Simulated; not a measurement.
Base system: ZrS$_{2}$ in the CdI2 type structure (space group P-3m1, No. 164; a = 3.578 Å, c = 5.540 Å; layered, stacked along the Cartesian z axis). Axes: x lies along a and z along c of the hexagonal cell.

Calculations: PBEsol-D3(BJ) (PAW; 420 eV plane waves; no SOC).

Strains are applied to the cell and any free atomic positions relax; under biaxial strain the out-of-plane vector relaxes too.

One change was made to it. Results:

```tsv
quantity	base	after
valence-band top at Γ (three highest levels, from the VBM)	0.00, -0.35, -0.35 eV	0.00, -0.20, -0.20 eV
smallest direct gap	1.22 eV	1.04 eV
band gap	0.29 eV	0.12 eV
volume per atom	20.48 Å³	19.79 Å³
```

Problem. Which change produced these results?
A. biaxial strain +1.50 %, plane normal [001], relaxed out of plane
B. biaxial strain −2.00 %, plane normal [001], relaxed out of plane
C. biaxial strain +1.00 %, plane normal [001], relaxed out of plane
D. biaxial strain −0.50 %, plane normal [001], relaxed out of plane
E. biaxial strain −1.00 %, plane normal [001], relaxed out of plane

Solution. B, biaxial strain −2.00 %, plane normal [001], relaxed out of plane. For comparison, the band gap in the other runs: biaxial strain −1.00 %, plane normal [001], relaxed out of plane gives 0.21 eV; biaxial strain +1.00 %, plane normal [001], relaxed out of plane gives 0.37 eV; biaxial strain −0.50 %, plane normal [001], relaxed out of plane gives 0.25 eV; biaxial strain +1.50 %, plane normal [001], relaxed out of plane gives 0.41 eV.

Gaps are Kohn–Sham eigenvalue differences; semilocal functionals usually give less than the measured gap. No phonon test of stability was made. The zero or small gap of ZrS2 can change with the level of theory.
